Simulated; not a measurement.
CsSnBr3: alloy series

The reference is CsSnBr₃ in the cubic perovskite structure (space group Pm-3m, No. 221).

```
CELL_PARAMETERS angstrom
      5.76450     0.00000     0.00000
      0.00000     5.76450     0.00000
      0.00000     0.00000     5.76450
ATOMIC_POSITIONS crystal
  Cs 0.00000 0.00000 0.00000
  Sn 0.50000 0.50000 0.50000
  Br 0.00000 0.50000 0.50000
  Br 0.50000 0.50000 0.00000
  Br 0.50000 0.00000 0.50000
```

The other end (x = 1) is CsSnAu₃ in the cubic perovskite structure (space group Pm-3m, No. 221; a hypothetical phase, not in the database extracts checked): 29.62 Å³/atom, gap zero; this end may not be an ambient phase.

Au replaces a fraction x of Br; each row is one arrangement (x, atoms in the cell, starting space group or random), fully relaxed.

Method: PBEsol, PAW, cutoff 420 eV, no spin-orbit coupling.

Notes on the quantities. mixing energy: to 0.01 eV only: unlike meshes or grids; against an end that may be hypothetical; deviation of the volume from the linear: Vegard-type) interpolation.

| variant | mixing energy | deviation of the volume from the linear |
|---|---|---|
| x(Au) = 0.333, 10 atoms, Amm2 | +0.05 eV/atom | -1.0 % |
| x(Au) = 0.333, 10 atoms, Pmm2 | +0.05 eV/atom | -1.3 % |
| x(Au) = 0.5, 10 atoms, P-4m2 | +0.07 eV/atom | -1.5 % |
| x(Au) = 0.5, 10 atoms, Fmmm | +0.03 eV/atom | -0.2 % |
| x(Au) = 0.5, 10 atoms, Cmmm | +0.03 eV/atom | -0.3 % |
| x(Au) = 0.833, 10 atoms, P4/mmm (arrangement B) | +0.02 eV/atom | -0.6 % |
| x(Au) = 0.833, 10 atoms, P4/mmm (arrangement A) | +0.01 eV/atom | +0.4 % |

Each cell is one ordered arrangement of few atoms, which overstates ordering effects compared with a random alloy. Spin-orbit coupling, missing from the scalar runs, can matter with Au. No phonon test of stability was made. No Hubbard U is applied, and correlation can decide whether such a compound is a metal. The final runs are not spin-polarised. Many cubic perovskites are stable only at high temperature; tilts and polar distortions were not tested. Gaps under 0.05 eV, about the width of the smearing, are given as zero. A zero or small gap of CsSnAuBr2, CsSnBr3, Cs2Sn2Au3Br3 and Cs2Sn2Au5Br can be the functional's error rather than a property of the material.
